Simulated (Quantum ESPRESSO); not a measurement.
## Input and output of a self-consistent single point for Mo₂WSe₆ (P3m1, 9 atoms in the cell) (Quantum ESPRESSO)

Level of theory: LDA (PZ), GBRV 1.5 ultrasoft (LDA) pseudopotentials (plane waves; Quantum ESPRESSO).

This input was run:

```fortran
&control
 calculation = 'scf'
 prefix = 'mo2wse6'
 outdir = './out'
 pseudo_dir = './'
 tprnfor = .true.
 tstress = .true.
/
&system
 ibrav = 0
 nat = 9
 ntyp = 3
 ecutwfc = 40
 ecutrho = 320
 occupations = 'smearing'
 smearing = 'fd'
 degauss = 0.00147
/
&electrons
 conv_thr = 1.0d-10
 mixing_beta = 0.7
/
ATOMIC_SPECIES
Mo    95.9500  mo_lda_v1.uspp.F.UPF
W    183.8400  w_lda_v1.2.uspp.F.UPF
Se    78.9710  se_lda_v1.uspp.F.UPF
CELL_PARAMETERS angstrom
   3.3934157335     0.0000000000     0.0000000000
  -1.6967078667     2.9387842308     0.0000000000
   0.0000000000     0.0000000000    31.3042020000
ATOMIC_POSITIONS angstrom
Mo    0.0000000000    0.0000000000    3.6197048773
Mo    0.0000000000    1.9591894872   10.8625580940
W     0.0000000000    0.0000000000   18.1044721847
Se    0.0000000000    0.0000000000   12.5670718929
Se    0.0000000000    1.9591894872    1.9142519523
Se    0.0000000000    1.9591894872   16.3899410411
Se    0.0000000000    1.9591894872    5.3260969283
Se    0.0000000000    1.9591894872   19.8183772442
Se    0.0000000000    0.0000000000    9.1558530010
K_POINTS automatic
5 5 1  0 0 0
```

Output, abridged:

```
     Message from routine setup:
     using ibrav=0 with symmetry is DISCOURAGED, use correct ibrav instead
     G-vector sticks info
     --------------------
     sticks:   dense  smooth     PW     G-vecs:    dense   smooth      PW
     Sum         913     451    139               203941    71885   11741

     bravais-lattice index     =            0
     lattice parameter (alat)  =       6.4126  a.u.
     unit-cell volume          =    2106.7064 (a.u.)^3
     number of atoms/cell      =            9
     number of atomic types    =            3
     number of electrons       =        78.00
     number of Kohn-Sham states=           47
     kinetic-energy cutoff     =      40.0000  Ry
     charge density cutoff     =     320.0000  Ry
     scf convergence threshold =      1.0E-10
     mixing beta               =       0.7000
     number of iterations used =            8  plain     mixing
     Exchange-correlation= SLA  PZ   NOGX NOGC
                           (   1   1   0   0   0   0   0)

     crystal axes: (cart. coord. in units of alat)
               a(1) = (   1.000000   0.000000   0.000000 )
               a(2) = (  -0.500000   0.866025   0.000000 )
               a(3) = (   0.000000   0.000000   9.224983 )

     reciprocal axes: (cart. coord. in units 2 pi/alat)
               b(1) = (  1.000000  0.577350 -0.000000 )
               b(2) = (  0.000000  1.154701  0.000000 )
               b(3) = (  0.000000 -0.000000  0.108401 )

     ./mo_lda_v1.uspp.F.UPF
     Pseudo is Ultrasoft + core correction, Zval = 14.0
     Using radial grid of  889 points,  6 beta functions with:
     Q(r) pseudized with  6 coefficients,  rinner =    1.000   1.000   1.000
                                                       1.000   1.000

     ./w_lda_v1.2.uspp.F.UPF
     Pseudo is Ultrasoft + core correction, Zval = 14.0
     Using radial grid of  923 points,  8 beta functions with:
     Q(r) pseudized with  6 coefficients,  rinner =    1.350   1.350   1.350
                                                       1.350   1.350   1.350
                                                       1.350

     ./se_lda_v1.uspp.F.UPF
     Pseudo is Ultrasoft + core correction, Zval =  6.0
     Using radial grid of  877 points,  6 beta functions with:
     Q(r) pseudized with  8 coefficients,  rinner =    1.300   1.300   1.300
                                                       1.300   1.300

     atomic species   valence    mass     pseudopotential
     Mo               14.00    95.95000     Mo( 1.00)
     W                14.00   183.84000     W ( 1.00)
     Se                6.00    78.97100     Se( 1.00)

      6 Sym. Ops. (no inversion) found

   Cartesian axes

     site n.     atom                  positions (alat units)
         1        Mo     tau(   1) = (   0.0000000   0.0000000   1.0666848  )
         2        Mo     tau(   2) = (   0.0000000   0.5773503   3.2010691  )
         3        W      tau(   3) = (   0.0000000   0.0000000   5.3351766  )
         4        Se     tau(   4) = (   0.0000000   0.0000000   3.7033694  )
         5        Se     tau(   5) = (   0.0000000   0.5773503   0.5641077  )
         6        Se     tau(   6) = (   0.0000000   0.5773503   4.8299243  )
         7        Se     tau(   7) = (   0.0000000   0.5773503   1.5695386  )
         8        Se     tau(   8) = (   0.0000000   0.5773503   5.8402444  )
         9        Se     tau(   9) = (   0.0000000   0.0000000   2.6981230  )

     number of k points=     5  Fermi-Dirac smearing, width (Ry)=  0.0015
                       cart. coord. in units 2pi/alat
        k(    1) = (   0.0000000   0.0000000   0.0000000), wk =   0.0800000
        k(    2) = (   0.0000000   0.2309401   0.0000000), wk =   0.4800000
        k(    3) = (   0.0000000   0.4618802   0.0000000), wk =   0.4800000
        k(    4) = (   0.2000000   0.3464102   0.0000000), wk =   0.4800000
        k(    5) = (   0.2000000   0.5773503   0.0000000), wk =   0.4800000

     Dense  grid:   203941 G-vectors     FFT dimensions: (  40,  40, 360)

     Smooth grid:    71885 G-vectors     FFT dimensions: (  25,  25, 240)

     Initial potential from superposition of free atoms

     starting charge      77.8977, renormalised to      78.0000

     negative rho (up, down):  6.291E-02 0.000E+00

     Self-consistent Calculation

     iteration #  1     ecut=    40.00 Ry     beta= 0.70
     Davidson diagonalization with overlap
     ethr =  1.00E-02,  avg # of iterations =  2.6

     negative rho (up, down):  7.115E-02 0.000E+00

     total energy              =    -590.27452527 Ry
     estimated scf accuracy    <     119.30209128 Ry

     iteration #  2     ecut=    40.00 Ry     beta= 0.70
     Davidson diagonalization with overlap
     c_bands:  5 eigenvalues not converged
     c_bands:  5 eigenvalues not converged
     ethr =  1.00E-02,  avg # of iterations = 29.0

     negative rho (up, down):  6.885E-02 0.000E+00

     total energy              =    -620.17467174 Ry
     estimated scf accuracy    <    8794.02534221 Ry

     iteration #  3     ecut=    40.00 Ry     beta= 0.70
     Davidson diagonalization with overlap
     ethr =  1.00E-02,  avg # of iterations = 24.4

     negative rho (up, down):  6.480E-02 0.000E+00

     total energy              =    -620.22642978 Ry
     estimated scf accuracy    <    5150.38778976 Ry

   [... 41 blocks of this kind left out ...]

     iteration # 45     ecut=    40.00 Ry     beta= 0.70
     Davidson diagonalization with overlap
     ethr =  7.44E-13,  avg # of iterations =  5.4

     negative rho (up, down):  6.603E-02 0.000E+00

     total energy              =    -697.72115552 Ry
     estimated scf accuracy    <          1.6E-10 Ry

     iteration # 46     ecut=    40.00 Ry     beta= 0.70
     Davidson diagonalization with overlap
     ethr =  2.07E-13,  avg # of iterations =  2.0

     negative rho (up, down):  6.603E-02 0.000E+00

     End of self-consistent calculation

          k = 0.0000 0.0000 0.0000 (  9083 PWs)   bands (ev):

   -70.4718 -57.2793 -57.2772 -34.6133 -34.5412 -34.5412 -31.4238 -31.4220
   -31.3012 -31.3012 -31.2995 -31.2995 -10.5969 -10.3537 -10.3161  -9.5479
    -9.4936  -9.4415  -2.1130  -1.6739  -1.4401   1.3115   1.5408   1.5408
     1.5429   1.5429   1.5522   1.5522   1.7137   2.2151   2.4171   2.4171
     2.4226   2.4226   2.5428   2.5428   3.1795   3.4508   3.6148   6.1008
     6.1008   6.1104   6.1104   6.2653   6.2653   6.2890   6.2892

          k = 0.0000 0.2309 0.0000 (  9057 PWs)   bands (ev):

   -70.4696 -57.2740 -57.2719 -34.6032 -34.5963 -34.5544 -31.4110 -31.4091
   -31.3656 -31.3639 -31.3163 -31.3145 -10.1107  -9.9080  -9.8731  -9.2895
    -9.2375  -9.1927  -1.4735  -1.1233  -0.9013   0.1925   0.4280   0.4447
     0.6175   0.7874   0.9235   1.7856   1.7943   1.8495   1.9770   1.9843
     2.0068   2.2300   2.3568   2.5646   2.9723   3.0441   3.1325   5.1335
     5.3297   5.5088   5.6717   5.7082   5.7427   5.7773   6.0096

   [... 3 blocks of this kind left out ...]

     the Fermi energy is     4.1443 ev

!    total energy              =    -697.72115552 Ry
     estimated scf accuracy    <          4.1E-11 Ry
     smearing contrib. (-TS)   =      -0.00000000 Ry
     internal energy E=F+TS    =    -697.72115552 Ry

     The total energy is F=E-TS. E is the sum of the following terms:
     one-electron contribution =   -2656.48457923 Ry
     hartree contribution      =    1342.29134097 Ry
     xc contribution           =    -254.76326509 Ry
     ewald contribution        =     871.23534783 Ry

     convergence has been achieved in  46 iterations

     negative rho (up, down):  6.603E-02 0.000E+00

     Forces acting on atoms (cartesian axes, Ry/au):

     atom    1 type  1   force =     0.00000000    0.00000000    0.00019925
     atom    2 type  1   force =     0.00000000    0.00000000   -0.00087795
     atom    3 type  2   force =     0.00000000    0.00000000   -0.00011717
     atom    4 type  3   force =     0.00000000    0.00000000   -0.05388629
     atom    5 type  3   force =     0.00000000    0.00000000    0.05803112
     atom    6 type  3   force =     0.00000000    0.00000000    0.05777555
     atom    7 type  3   force =     0.00000000    0.00000000   -0.05458171
     atom    8 type  3   force =     0.00000000    0.00000000   -0.06126914
     atom    9 type  3   force =     0.00000000    0.00000000    0.05472635

     Total force =     0.139062     Total SCF correction =     0.000030

     negative rho (up, down):  6.603E-02 0.000E+00
          total   stress  (Ry/bohr**3)                   (kbar)     P=      -84.07
  -0.00056487   0.00000000   0.00000000          -83.09        0.00        0.00
   0.00000000  -0.00056487   0.00000000            0.00      -83.09        0.00
   0.00000000  -0.00000000  -0.00058476            0.00       -0.00      -86.02

   JOB DONE.
```

The run converged in 46 iterations.

The starting cell comes from a database of computed structures (which also holds hypothetical and non-ambient phases and stackings), without a prior relaxation at this level. Its lattice was rescaled by a random factor within 2.5 % of one. Spin-orbit coupling is off. The cell holds a slab of three layers with vacuum along c, so it has no equilibrium volume, and the pressure of about -8 GPa is an average over slab and vacuum. Its negative sign shows that the layers are stretched at this level. Forces in this geometry exceed 1 eV/Å.

Cost on one core of a shared machine: roughly 10 min.
